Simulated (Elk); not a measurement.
Worked example: self-consistent single point of GaN (P6_3mc, 4 atoms in the cell) in Elk.

Method of the run: PBEsol, all-electron FP-LAPW, Elk's shipped species files, LAPW+lo basis (Elk).

```xyz
4
Lattice="3.1376 0.0000 0.0000 -1.5688 2.7172 0.0000 0.0000 0.0000 5.1088" Properties=species:S:1:pos:R:3 pbc="T T T"
Ga     1.5688     0.9057     2.5497
Ga     0.0000     1.8115     5.1041
N      1.5688     0.9057     4.4749
N      0.0000     1.8115     1.9205
```

Reference input (self-consistent single point, DFT, PBE, all-electron FP-LAPW, Elk's shipped species files, LAPW+lo basis): xctype = 20; rgkmax = 8; stype = 3; swidth = 0.00183747 Ha; ngridk = 6 6 4; gmaxvr = 14 1/bohr; nxoapwlo = 1; rmtscf = 0.8. This run's input differs from it in these lines:

```diff
@@ -4,3 +4,3 @@
 xctype
-  20
+  22
```

The program printed (abridged):

```
│ Self-consistent loop started │
│ Loop number : 1 │
 total energy                :     -3996.27307543
│ Loop number : 2 │
 total energy                :     -3996.40193522
RMS change in Kohn-Sham potential (target) :    2.004892670     (  0.1000000000E-05)
Absolute change in total energy (target)   :   0.1288597882     (  0.1000000000E-03)
│ Loop number : 3 │
 total energy                :     -3996.06421291
RMS change in Kohn-Sham potential (target) :    1.954119957     (  0.1000000000E-05)
Absolute change in total energy (target)   :   0.3055073639     (  0.1000000000E-03)
│ Loop number : 4 │
   [... lines left out ...]
Absolute change in total energy (target)   :   0.6000386165E-03 (  0.1000000000E-03)
│ Loop number : 14 │
 total energy                :     -3994.62034441
RMS change in Kohn-Sham potential (target) :   0.2138070273E-06 (  0.1000000000E-05)
Absolute change in total energy (target)   :   0.2105034655E-03 (  0.1000000000E-03)
│ Loop number : 15 │
 total energy                :     -3994.62034040
RMS change in Kohn-Sham potential (target) :   0.1368029826E-06 (  0.1000000000E-05)
Absolute change in total energy (target)   :   0.5663188585E-04 (  0.1000000000E-03)
Convergence targets achieved

│ Loop number : 16 │

Energies :
 Fermi                       :     0.309270743174
 total energy                :     -3994.62033706

Density of states at Fermi energy :   0.5536737054E-07
 (states/Hartree/unit cell)

Estimated indirect band gap :   0.7937264432E-01
 from k-point      1 to k-point      1
Estimated direct band gap   :   0.7937264432E-01
 at k-point      1

Charges :
 core                        :    40.00000000
 valence                     :    36.00000000
 interstitial                :    7.653947115
 muffin-tins (core leakage)
  species :    1 (Ga)
   atom    1                 :    28.72366378     (  0.9504747947E-02)
   atom    2                 :    28.72366378     (  0.9504747947E-02)
  species :    2 (N)
   atom    1                 :    5.449362664     (  0.8324420850E-05)
   atom    2                 :    5.449362664     (  0.8324420850E-05)
 total in muffin-tins        :    68.34605288
 total calculated charge     :    75.97179086
 total charge                :    76.00000000
 error                       :   0.2820913533E-01

│ Self-consistent loop stopped │
```

The run converged in 16 iterations. The count includes the last loop, which Elk runs after its targets are met. Against the reference run the gap on the mesh goes from 2.214 to 2.160 eV.

The starting cell comes from a database of computed structures (which also holds hypothetical and non-ambient phases and stackings), without a prior relaxation at this level. Its lattice was rescaled by a random factor within 2.5 % of one. Values depend on the basis (sphere radii, cutoffs, local orbitals), which need not be converged.
